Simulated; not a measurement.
The reference is InAs in the zinc blende structure (space group F-43m, No. 216; a = 6.087 Å).

Modification: every In is replaced by Ga; the structure is relaxed again.

Levels (PAW): PBEsol (420 eV, no spin-orbit coupling); r2SCAN (500 eV, scalar-relativistic without spin-orbit coupling); HSE06 (420 eV, no spin-orbit coupling).

One geometry, relaxed with PBEsol, under each level:

Notes on the quantities. hole mass: degenerate bands, along [100].

```csv
level,band gap,lowest conduction level above the VBM at special points,electron mass,hole mass,pressure
PBEsol,0.42 eV,Γ 0.42 eV; L 0.92 eV; X 1.36 eV; U 1.88 eV,0.025 mₑ (at Γ),"0.025, 0.34, 0.34 mₑ (at Γ)",0.00 GPa
r2SCAN,[?],[?],[?],[?],[?]
HSE06,1.40 eV,Γ 1.40 eV; L 1.75 eV; X 2.06 eV,–,–,–
```

Question: Give the withheld r2SCAN results.

Answer: 
- r2SCAN, band gap: 0.99 eV
- r2SCAN, lowest conduction level above the VBM at special points: Γ 0.99 eV; L 1.37 eV; X 1.77 eV; U 2.28 eV
- r2SCAN, electron mass: 0.052 mₑ (at Γ)
- r2SCAN, hole mass: 0.052, 0.34, 0.34 mₑ (at Γ)
- r2SCAN, pressure: 0.30 GPa

Single points use the geometry relaxed with PBEsol. Their cutoffs differ, which shifts pressures a little. Effective masses come from finite differences of ±0.01 Å⁻¹. No phonon test of stability was made. All final runs are without spin polarisation.
